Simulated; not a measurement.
A stack in vacuum: 5 layers of SnS2, started at parallel, shifted by (1/3,2/3) (SnS2 octahedral (1T); facing atoms over hollows or bridges).

All values below come from PBE+D3(BJ) (plane waves to 420 eV, PAW). Scalar-relativistic, without spin–orbit coupling. Its k-point mesh 9×9×1, Fermi–Dirac width 0.01 eV. A dipole correction is on.

### Question
Predict its spacing and gap.

### Answer
| Item | Result |
|---|---|
| gap between facing atomic planes | 2.97, 2.96, 2.96, 2.97 Å |
| step of the vacuum level across the stack (top less bottom) | 0.00 eV |
| PBE gap over the mesh and listed points off it | 1.06 eV, indirect (lowest direct gap 1.27 eV) |
| valence and conduction edges under the vacuum level of the lower face | 6.61 and 5.55 eV |
